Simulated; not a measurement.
Take Y in the hcp (Mg type) structure (space group P6_3/mmc, No. 194; a = 3.652 Å, c = 5.703 Å; relaxed with 0.1 eV smearing) as the base. Axes: x lies along a and z along c of the hexagonal cell.

All numbers come from Kohn–Sham DFT with the PBE functional, run with PAW and 420 eV plane waves, no SOC.

Base values:

```
Item                            Result
-----------------------------  -------
Shortest interatomic distance  3.546 Å
```

Modification: the cell is stretched by 3.00 % along x with no lateral relaxation, atoms relaxed at fixed cell.

Q: What happens to the energy relative to the base?

A: The energy goes up by 6.5 meV/atom.

Q: Estimate the effect on the stress.

A: The stress (xx, yy, zz, yz, xz, xy; compression positive) is (-2.1, -0.7, -0.6, 0.0, 0.0, 0.0) GPa.

Q: Estimate the effect on the shortest interatomic distance.

A: The shortest interatomic distance goes up by 0.018 Å, from 3.546 Å to 3.564 Å.

The cells carry an imposed strain or load. No phonon test of stability was made. All final runs are without spin polarisation.
